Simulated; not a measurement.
Consider ZrO2 in the fluorite structure (space group Fm-3m, No. 225).

```yaml
crystal:
  lattice:
    - [0.00000, 2.54457, 2.54457]
    - [2.54457, 0.00000, 2.54457]
    - [2.54457, 2.54457, 0.00000]
  atoms:
    - { symbol: Zr, position: [0.00000, 0.00000, 0.00000] }
    - { symbol: O, position: [0.25000, 0.25000, 0.25000] }
    - { symbol: O, position: [0.75000, 0.75000, 0.75000] }
```

Cartesian axes are those of the cell as printed.

All numbers come from an electronic-structure code, r2SCAN, PAW, cutoff 500 eV, no SOC, earlier PAW set.

Base values:

The valley order comes out as Γ 3.89 eV; a point along ⟨110⟩, about 0.8 Å⁻¹ from Γ 4.29 eV; X along ⟨100⟩ 4.29 eV; L along ⟨111⟩ 4.49 eV and the volume per atom is 10.98 Å³.

The change: uniaxial stress, 0.5 GPa compression along x, with the cell and atoms free to relax against it.

Task: How does this affect the valley order?

Result: The valley order (the lowest conduction-band minima on the path, energy above the VBM, named in the base's zone) becomes Γ 3.87 eV; a point along [011], about 0.8 Å⁻¹ from Γ 4.28 eV; X along [001] 4.28 eV; X along [100] 4.28 eV (base: Γ 3.89 eV; a point along ⟨110⟩, about 0.8 Å⁻¹ from Γ 4.29 eV; X along ⟨100⟩ 4.29 eV; L along ⟨111⟩ 4.49 eV).

Task: Predict the new energy relative to the base.

Result: The energy is nearly the same.

Task: What happens to the volume per atom?

Result: The volume per atom remains 10.98 Å³.

The levels and masses belong to the bands next to the band gap. Load acts through the strain it causes; cell and atoms are relaxed under it. Stability under load was not tested beyond the relaxation. This is not the structure that ZrO2 has at room temperature and ambient pressure.
